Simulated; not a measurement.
A periodic model of amorphous Si33N50 on fcc Al (111): The frame is taken from a snapshot of dynamics held at 600 K (mean kinetic temperature of the stretch 726 K), run with the CHGNet potential and a short-range wall. N atoms were pushed apart under 1.9 Å during the dynamics, to hinder bonds among them. The film was packed at a set density and make-up, and crystal atoms are held in the hot stages. The stretch lasted under a few ps.

```
CELL_PARAMETERS angstrom
      8.57429     0.00000     0.00000
      0.00000     9.90074     0.00000
      0.00000     0.00000    20.99619
ATOMIC_POSITIONS crystal
  Al 0.06442 0.15500 0.96755
  Al 0.19353 0.40247 0.98667
  Al 0.02464 0.64697 0.90815
  Al 0.15546 0.88935 0.98077
  Al 0.34222 0.14970 0.00674
  Al 0.51585 0.37615 0.96157
  Al 0.33128 0.65303 0.01396
  Al 0.53925 0.90589 0.96915
  Al 0.69275 0.15855 0.92481
  Al 0.84989 0.42427 0.01240
  Al 0.68821 0.63552 0.01022
  Al 0.82704 0.94702 0.01842
  Al 0.16666 0.08334 0.12543
  Al 0.00000 0.33333 0.12543
  Al 0.16666 0.58333 0.12543
  Al 0.00000 0.83333 0.12543
  Al 0.50000 0.08334 0.12543
  Al 0.33333 0.33333 0.12543
  Al 0.50000 0.58333 0.12543
  Al 0.33333 0.83333 0.12543
  Al 0.83333 0.08334 0.12543
  Al 0.66667 0.33333 0.12543
  Al 0.83333 0.58333 0.12543
  Al 0.66667 0.83333 0.12543
  Al 0.00000 0.00000 0.23658
  Al 0.16666 0.25000 0.23658
  Al 0.00000 0.50000 0.23658
  Al 0.16666 0.75001 0.23658
  Al 0.33333 0.00000 0.23658
  Al 0.50000 0.25000 0.23658
  Al 0.33333 0.50000 0.23658
  Al 0.50000 0.75001 0.23658
  Al 0.66667 0.00000 0.23658
  Al 0.83333 0.25000 0.23658
  Al 0.66667 0.50000 0.23658
  Al 0.83333 0.75001 0.23658
  Al 0.00762 0.21327 0.34886
  Al 0.13607 0.44041 0.36145
  Al 0.98126 0.64282 0.34427
  Al 0.15228 0.89893 0.34042
  Al 0.32577 0.10990 0.39273
  Al 0.49706 0.41867 0.33702
  Al 0.32484 0.63928 0.40404
  Al 0.50736 0.92991 0.34991
  Al 0.67534 0.17239 0.35629
  Al 0.78979 0.41826 0.41440
  Al 0.68280 0.68519 0.34452
  Al 0.86691 0.97485 0.36505
  Si 0.39680 0.57963 0.90021
  Si 0.99010 0.48691 0.72859
  Si 0.49025 0.12899 0.54287
  Si 0.01570 0.42335 0.83874
  Si 0.19079 0.81489 0.83734
  Si 0.68001 0.70127 0.75543
  Si 0.29624 0.08261 0.77990
  Si 0.15990 0.59656 0.55009
  Si 0.18448 0.11081 0.53730
  Si 0.94805 0.06426 0.71795
  Si 0.83207 0.94664 0.87146
  Si 0.16133 0.73333 0.70232
  Si 0.48593 0.83408 0.65803
  Si 0.48812 0.63431 0.53126
  Si 0.82917 0.62645 0.49506
  Si 0.16008 0.45031 0.64624
  Si 0.61640 0.84506 0.46120
  Si 0.01004 0.34988 0.50036
  Si 0.91884 0.81069 0.74107
  Si 0.28960 0.04601 0.66629
  Si 0.50123 0.51342 0.66377
  Si 0.47505 0.84701 0.82644
  Si 0.81522 0.16146 0.59150
  Si 0.66679 0.40365 0.56243
  Si 0.15311 0.80098 0.48172
  Si 0.90481 0.97720 0.49370
  Si 0.78987 0.47425 0.89481
  Si 0.64374 0.47064 0.81008
  Si 0.45000 0.34918 0.45975
  Si 0.78566 0.35935 0.70008
  Si 0.43974 0.25789 0.72958
  Si 0.61587 0.93773 0.56422
  Si 0.26591 0.33742 0.85307
  N  0.29267 0.67733 0.50175
  N  0.15261 0.61835 0.63648
  N  0.68085 0.81098 0.02816
  N  0.80536 0.98713 0.57433
  N  0.21865 0.26957 0.92619
  N  0.68717 0.44222 0.63644
  N  0.64274 0.22950 0.56735
  N  0.33432 0.10344 0.59395
  N  0.35185 0.83180 0.00275
  N  0.47203 0.64772 0.61632
  N  0.43633 0.09161 0.71333
  N  0.10172 0.95884 0.50938
  N  0.19795 0.57597 0.94640
  N  0.79948 0.88790 0.43816
  N  0.52626 0.82577 0.74798
  N  0.04340 0.82655 0.89965
  N  0.87890 0.07353 0.93308
  N  0.15490 0.41987 0.55411
  N  0.61404 0.32239 0.40984
  N  0.01290 0.69950 0.51248
  N  0.52136 0.08500 0.95529
  N  0.44106 0.43456 0.86932
  N  0.31512 0.24697 0.79031
  N  0.13208 0.75423 0.39514
  N  0.13420 0.09999 0.72419
  N  0.72864 0.34237 0.94174
  N  0.84656 0.57421 0.96576
  N  0.82464 0.60134 0.40124
  N  0.64504 0.87917 0.87386
  N  0.02591 0.31337 0.01883
  N  0.52558 0.57967 0.96187
  N  0.49859 0.45820 0.51986
  N  0.31897 0.44078 0.40984
  N  0.36108 0.39499 0.67603
  N  0.84384 0.20408 0.66971
  N  0.82510 0.44417 0.50508
  N  0.01492 0.33471 0.41843
  N  0.17605 0.05001 0.01821
  N  0.64232 0.83633 0.28478
  N  0.35568 0.71361 0.85065
  N  0.99400 0.18967 0.53823
  N  0.66391 0.49497 0.07491
  N  0.37210 0.33636 0.03078
  N  0.37766 0.19687 0.48147
  N  0.65789 0.69599 0.50593
  N  0.31018 0.95128 0.83242
  N  0.49472 0.77067 0.40121
  N  0.28892 0.87223 0.66774
  N  0.32605 0.83852 0.28169
  N  0.63516 0.31631 0.75706
```

Method: PBE, scalar-relativistic without spin-orbit coupling (plane waves to 420 eV, PAW). Sampling: a 2×2×1 Γ-centred mesh; Fermi-Dirac width 0.1 eV; no spin polarisation.

Q: What static pressure (without the ions' kinetic part) does the frame have on this sampling and cutoff?

A: 2.71 GPa

Q: List the forces that the calculation returns.

A: 
```csv
atom,Fx,Fy,Fz
Al1,-2.17,2.82,-0.68
Al2,-0.43,0.27,0.50
Al3,-1.50,-2.20,1.33
Al4,-0.31,-1.39,0.64
Al5,3.56,1.05,-1.24
Al6,-0.17,1.23,0.77
Al7,0.34,-0.32,0.24
Al8,-1.06,-1.62,0.12
Al9,0.55,1.15,0.54
Al10,0.79,-3.23,0.92
Al11,-1.78,1.01,-0.03
Al12,1.56,0.13,0.66
Al13,-0.10,-0.46,-0.84
Al14,0.51,-0.40,-1.09
Al15,-0.13,0.09,0.09
Al16,0.21,-0.28,-0.33
Al17,0.20,-0.23,0.32
Al18,0.09,-0.03,-0.89
Al19,-0.41,0.07,0.69
Al20,0.15,0.18,-1.10
Al21,-0.13,0.27,0.11
Al22,0.09,-0.66,0.51
Al23,0.73,0.14,1.28
Al24,-0.14,0.11,-1.07
Al25,-0.34,0.26,0.02
Al26,-0.02,0.21,0.59
Al27,0.06,-0.36,0.09
Al28,-0.69,-1.13,-1.18
Al29,-0.23,1.65,-0.79
Al30,-0.02,-0.39,0.30
Al31,-0.35,0.15,-0.36
Al32,-1.87,-1.32,-1.11
Al33,0.64,0.88,-0.24
Al34,-0.07,0.13,0.49
Al35,0.40,0.12,0.45
Al36,0.58,0.11,0.15
Al37,-0.26,-1.63,-0.09
Al38,1.22,-1.29,-0.85
Al39,1.01,1.54,-0.15
Al40,0.83,0.83,0.07
Al41,-0.34,0.17,-0.60
Al42,-0.52,0.26,0.23
Al43,0.01,0.79,-0.48
Al44,-0.81,-0.25,-0.89
Al45,-0.49,-0.16,-0.94
Al46,1.95,0.15,-0.71
Al47,-1.67,-0.78,0.18
Al48,0.01,0.74,-0.86
Si49,-2.55,3.96,1.08
Si50,-0.44,0.56,2.11
Si51,1.19,-0.30,0.93
Si52,0.09,0.92,-1.55
Si53,-2.40,-1.48,-1.22
Si54,-1.08,-1.54,-0.67
Si55,-1.40,-1.58,-0.81
Si56,-1.84,0.23,2.46
Si57,-0.84,0.42,-0.59
Si58,-3.27,-0.40,-0.04
Si59,1.56,-0.21,-1.74
Si60,-0.14,0.61,-0.17
Si61,-0.14,-2.77,1.09
Si62,-1.79,-1.40,3.23
Si63,2.97,-0.31,-3.62
Si64,1.65,-2.57,0.79
Si65,-1.46,-0.63,0.28
Si66,0.60,-0.26,1.48
Si67,0.58,0.69,-0.11
Si68,-2.15,-1.91,0.69
Si69,2.76,1.18,1.36
Si70,2.31,-0.30,0.03
Si71,1.61,-1.68,0.27
Si72,-0.66,-1.29,-2.77
Si73,-0.99,-0.24,-3.44
Si74,-1.23,2.03,1.12
Si75,2.03,-0.03,1.12
Si76,-2.19,0.16,-1.96
Si77,-0.85,2.46,-1.45
Si78,-1.30,-0.45,-0.38
Si79,2.56,4.56,-1.19
Si80,-1.84,-0.55,0.49
Si81,-0.62,1.10,2.27
N82,3.26,0.50,-0.11
N83,0.46,1.12,-3.12
N84,-0.35,2.23,-0.27
N85,1.74,0.24,-1.75
N86,0.63,-2.22,-1.35
N87,-0.44,1.20,2.36
N88,0.41,1.26,-1.62
N89,-3.26,1.08,-1.83
N90,0.14,-0.02,-0.56
N91,0.18,2.68,-1.16
N92,0.85,0.01,1.21
N93,2.24,-0.29,0.14
N94,2.87,-0.81,0.70
N95,1.17,-0.50,0.63
N96,1.61,-1.13,-1.72
N97,0.97,1.59,0.31
N98,-0.36,-2.24,0.13
N99,-1.33,1.19,-0.30
N100,-1.37,-0.32,-0.29
N101,-2.35,-2.82,1.74
N102,-1.23,1.35,1.29
N103,0.46,-3.31,-2.26
N104,0.39,0.20,1.76
N105,1.70,0.04,2.03
N106,2.89,-0.93,-1.11
N107,-1.91,-2.01,1.19
N108,2.63,1.19,-3.49
N109,-0.79,-0.03,2.14
N110,-1.20,0.09,1.32
N111,-2.01,0.83,1.48
N112,-2.01,-0.07,0.36
N113,1.20,0.55,1.14
N114,2.13,0.69,-0.15
N115,-0.71,-1.32,0.20
N116,1.28,-2.04,-0.05
N117,0.11,0.30,2.09
N118,-1.41,1.02,1.23
N119,-1.10,0.44,1.00
N120,1.31,0.37,1.34
N121,0.87,-0.30,1.01
N122,-0.31,0.56,0.37
N123,1.48,0.39,-0.66
N124,0.70,0.06,-0.16
N125,-1.83,-2.00,0.23
N126,-0.07,-0.08,0.55
N127,0.51,2.86,-0.77
N128,1.63,-0.26,0.21
N129,-1.18,-0.34,-0.57
N130,0.10,0.10,1.02
N131,-0.93,1.58,0.30
```
(forces in eV/Å)
